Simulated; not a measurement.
We look at the formation energy of AlGa3As4 (P-4m2) from the elements. Reaction: 3 Ga (Cmce) + Al (fcc) + 4 As (R-3m) → AlGa3As4 (P-4m2). The sign is products less reactants. The value is per atom of the solid.

AlGa3As4 (P-4m2), 8 atoms in the cell; this is a structure built by hand that this text hasn't matched to a measured one, k-point mesh 8×8×4 on the run's own vectors.
```xyz
8
Lattice="4.0137 0.0000 0.0000 0.0000 4.0137 0.0000 0.0000 0.0000 11.3352" Properties=species:S:1:pos:R:3 pbc="T T T"
Ga     0.0000     0.0000     8.4996
As     2.0068     0.0000     9.9177
Ga     2.0068     2.0068     0.0000
As     0.0000     2.0068     1.4174
Ga     0.0000     0.0000     2.8356
As     2.0068     0.0000     4.2596
Al     2.0068     2.0068     5.6676
As     0.0000     2.0068     7.0756
```

Ga (Cmce), 4 atoms in the cell, k-point mesh 16×16×14 on the run's own vectors. Conventional cell: a = 4.512 Å, b = 7.630 Å, c = 4.507 Å, α = 90.00°, β = 90.00°, γ = 90.00°.

Al (fcc, Fm-3m), 1 atom in the cell, k-point mesh 26×26×26 on the run's own vectors. Conventional cell: a = 3.9834 Å, b = 3.9834 Å, c = 3.9834 Å, α = 90.00°, β = 90.00°, γ = 90.00°.

As (R-3m), 2 atoms in the cell, k-point mesh 12×12×12 on the run's own vectors. Conventional cell: a = 3.7838 Å, b = 3.7838 Å, c = 10.1036 Å, α = 90.00°, β = 90.00°, γ = 120.00°.

All numbers come from an electronic-structure code, plane waves with PAW, the program's default PAW set, cutoff 420 eV, 500 eV for r2SCAN. The structures are at rest with PBE+D3(BJ); other levels are single points on them. HSE06 runs on coarser k-point meshes, mended by the PBE difference between the two meshes. Some cells are metallic or hold partly filled levels, where a hybrid on a coarse mesh is less sure. Neutral cells; Fermi-Dirac smearing of at most 0.10 eV in the solids, energies taken to zero width. The lattices are those relaxed with PBE+D3(BJ), so at other levels the solids can be strained, which adds to the spread. A dispersion term (D3(BJ), or D4 for r2SCAN) was computed beside these levels and is taken off wherever the name lacks it. No zero-point or thermal terms. No structure search was made; lower ones may exist.

What value does PBE give?

-0.39 eV/atom, for 3 Ga (Cmce) + Al (fcc) + 4 As (R-3m) → AlGa3As4 (P-4m2).

List the value at the remaining levels and say how far they part.


```json
[
 {"Level": "r2SCAN", "value (eV/atom)": "-0.51", "less PBE": "-0.12"},
 {"Level": "r2SCAN+D4", "value (eV/atom)": "-0.49", "less PBE": "-0.10"},
 {"Level": "HSE06", "value (eV/atom)": "-0.51", "less PBE": "-0.12"}
]
```

The levels shown span 0.12 eV/atom, from r2SCAN (-0.51) to PBE (-0.39).
